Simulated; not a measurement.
# Refining one setting for Si2CaCu2 (I4/mmm, 5 atoms in the cell)

```
CELL_PARAMETERS angstrom
     -2.02000     2.02000     5.00000
      2.02000    -2.02000     5.00000
      2.02000     2.02000    -5.00000
ATOMIC_POSITIONS crystal
  Si 0.38400 0.38400 0.00000
  Si 0.61600 0.61600 0.00000
  Ca 0.00000 0.00000 0.00000
  Cu 0.75000 0.25000 0.50000
  Cu 0.25000 0.75000 0.50000
```

Method of the run: LDA (PW92), default PAW files made with PBE (plane waves).

The starting cell comes from a database of published, mostly measured structures (it also holds non-ambient and calculated ones), without a prior relaxation at this level. Spin polarisation is off. In the base run, with a pressure of about -7 GPa the cell is away from its equilibrium volume at this level. The program's pressure includes its estimate of the finite-basis (Pulay) stress.

Held fixed: hamiltonian.xc = lda; hamiltonian.pseudopotentials = {kind: paw} (the program's default PAW files); scf.occupations.method = methfessel_paxton; scf.occupations.width = 0.1 eV.

ΔF is the free energy per atom less that of the last row (28 28 28).

```
kpoints.mp_grid.grid  ΔF (meV/atom)  pressure (GPa)  largest force (eV/Å)  k-points  iterations
--------------------  -------------  --------------  --------------------  --------  ----------
1 1 1                        1356.7           -4.06                 3.050         1          12
2 2 2                         148.1           -7.51                 0.100         4           7
3 3 3                          42.5           -7.15                 0.262         6           7
4 4 4                          -9.1           -6.99                 0.945        13           6
5 5 5                           2.3           -7.03                 0.833        18           6
6 6 6                          1.37           -6.89                 0.733        30           6
8 8 8                          0.39           -6.91                 0.721        59           7
9 9 9                          0.94           -6.86                 0.804        75           7
11 11 11                       0.95           -6.83                 0.777       126           7
13 13 13                      -0.03           -6.88                 0.759       196           7
15 15 15                      -0.09           -6.87                 0.765       288           7
18 18 18                      -0.03           -6.88                 0.763       480           7
22 22 22                       0.04           -6.87                 0.766       834           7
28 28 28                       0.00           -6.87                 0.766      1639           7
```

Energy within 5 meV/atom of the last row: from kpoints.mp_grid.grid = 5 5 5 on; the one before it is off by 9.1 meV/atom.

Largest force within 0.01 eV/Å of the last row: from kpoints.mp_grid.grid = 13 13 13 on; the one before it is off by 0.012 eV/Å. The value it settles on is 0.766 eV/Å at this level of theory and with the other settings as held.

Keys are those of the program.
